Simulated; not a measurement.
**A constructed model of the (110) surface of bcc Ta, a pseudomorphic layer of Cr in the host's stacking (bottom of the slab: a bare face, its two planes held)**

All values below come from PBE (plane waves to 420 eV, PAW).

Set-up: 7 atoms, 14.5 Å thick at the start; mesh 14x14x1; 0.1 eV smearing; dipole correction on; 2 atoms held, the rest relaxed; start symmetry kept, larger cells not searched; spin-polarised, started from 3 μB on Cr and none on Ta; orders that need a larger cell were not tried, no spin-orbit, no U. It is one candidate, not shown to be the stable structure of the face.

```
Item                                                   Result
-----------------------------  ------------------------------
work function of the top face                         3.56 eV
magnetic moment of the cell                           2.66 μB
cost                           around 11 core-minutes (rough)
```
